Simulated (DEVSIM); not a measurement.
Structure: GaP p-i-n diode, at 350 K.

Layer 1 from the left is GaP, thickness (μm) 0.290, Na (cm⁻³) 7.3e18, τn (s) 2.4e-7, τp (s) 2.4e-7. Layer 2 from the left is GaP, thickness (μm) 9.90, Nd (cm⁻³) 1.6e13, τn (s) 2.4e-7, τp (s) 2.4e-7. Layer 3 from the left is GaP, thickness (μm) 0.280, Nd (cm⁻³) 5.3e18, τn (s) 2.4e-7, τp (s) 2.4e-7.

Left contact: ohmic. Right contact: ohmic. Voltage is applied to the left contact. Recombination: SRH at mid-gap. Mobility is constant in doping.

This is a model device: material constants are rounded textbook-type values typed into the input, and sizes, dopings and lifetimes were drawn at random. Values at 300 K; Nc and Nv go as T^1.5, mobilities as T to minus their exponent, the gap by Varshni's rule with the affinity fixed.

GaP: gap (eV) 2.26, affinity (eV) 3.8, permittivity 11.1, Nc (cm⁻³) 1.8e19, Nv (cm⁻³) 1.9e19, μn (cm²/Vs) 250, μp (cm²/Vs) 150, T exponent of μn 1.6, T exponent of μp 1.98, Varshni α (eV/K) 0.00058, Varshni β (K) 372.

Simulated with DEVSIM: 1D drift-diffusion, Boltzmann statistics, complete ionisation; no tunnelling, impact ionisation, image-force lowering or self-heating.

### Question
What does the simulation give for the potential step across the device at zero bias, the dark forward voltage at 100 A/cm², the dark forward voltage at 1 A/cm²?

### Answer
potential step across the device at zero bias 2.160 V; dark forward voltage at 100 A/cm² 1.930 V; dark forward voltage at 1 A/cm² 1.705 V.
